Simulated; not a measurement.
Take GaS (space group P6_3/mmc, No. 194; a = 3.579 Å, c = 15.565 Å; layered, stacked along the Cartesian z axis) as the base.

Level of theory: r2SCAN+rVV10, PAW, cutoff 500 eV, no SOC.

Base values:

The gap between the host's bands is 1.86 eV and the gap character is indirect, Γ → M.

One thing is altered: 1.21 holes added to each cell, a density of 7.0×10^21 cm⁻³, with a uniform compensating background at fixed cell and a 300 K Fermi–Dirac width.

### Question
How does this affect the Fermi level from band edge?

### Answer
The Fermi level relative to the doped band's edge (positive inside the band; to 0.05 eV) is +0.85 eV.

### Question
Estimate the effect on the gap between the host's bands.

### Answer
The gap between the host's bands goes up by 0.123 eV (1.86 eV → 1.99 eV).

### Question
Predict the new gap character.

### Answer
The gap character is still indirect, Γ → M.

### Question
What does the calculation give for the largest internal atomic displacement after the change?

### Answer
The largest internal atomic displacement amounts to 0.047 Å.

Carriers are added with a uniform compensating background; total energy and stress of such cells depend on the potential's zero and are not compared; many-body gap narrowing is missing at this level. Semilocal Kohn–Sham gaps tend to fall short of experiment. Stability against distortions was not tested.
